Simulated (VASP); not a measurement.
NbC: stress against strain

NbC (rock salt, Fm-3m, 11.001 Å³/atom and stress up to 0.13 GPa in the relaxed cell, cube axes along x, y and z) under a strain ε along a cube axis (axis z), the other axes held. PBEsol in VASP (plane waves, PAW), 600 eV, 18×18×18 Γ-centred mesh, Methfessel-Paxton smearing 0.10 eV; ions are relaxed, or left where forces stay under 0.02 eV/Å, within the symmetry of each cell. Stress is positive for a compressed cell.

Here s stands for strain and y for stress zz.

```csv
strain (%),stress zz (GPa)
-3.00,?
-1.50,11.06
-0.50,3.40
0.00,-0.13
0.50,-3.49
1.00,-6.67
```

Fit y of the 5 rows that show it with a straight line. Means: s -0.10000, y 0.834. About the means, the sum of products is -26.288 and the sum of squares of s is 3.7000; the slope is their ratio. Least squares gives y = 0.124 - 7.1049·s. Residuals (row less fit): 0.279, -0.276, -0.254, -0.062, 0.311; standard error 0.326 (degrees of freedom: 3). The slope gives the elastic constant C11 = about 710 GPa.

### Question
Estimate the missing y (s = -3.00); what did the run itself give?

### Answer
y = 0.124 - 7.1049 × (-3.0) = 21.439 GPa. The calculation gives 24.49 GPa, 3.051 GPa above the prediction (9.8 % of the range of y in the table). The row lies outside the fitted rows, so this is an extrapolation. From the scatter of the fitted rows alone, a prediction at this place has a standard error of 0.608 GPa, so the miss is 5.0 times that.

A polynomial of degree 2 through the 10 other runs of the series gives 24.05 there, so most of the miss is curvature that the fit leaves out. In a metal these values are sensitive to mesh and smearing; energies are taken to zero smearing, stresses follow the free energy. The runs aren't spin-polarised. For NbC: the electron count is odd and the run is not spin-polarised, which forces a metal. Rows are the converged runs of the series near zero and its far end, less any whose ions stayed unrelaxed beside relaxed ones; series whose fitted rows scatter by over a few per cent of the range, as at a crossing or softening among them, aren't shown in this form. Most that stay on the fit to the last digits aren't either.
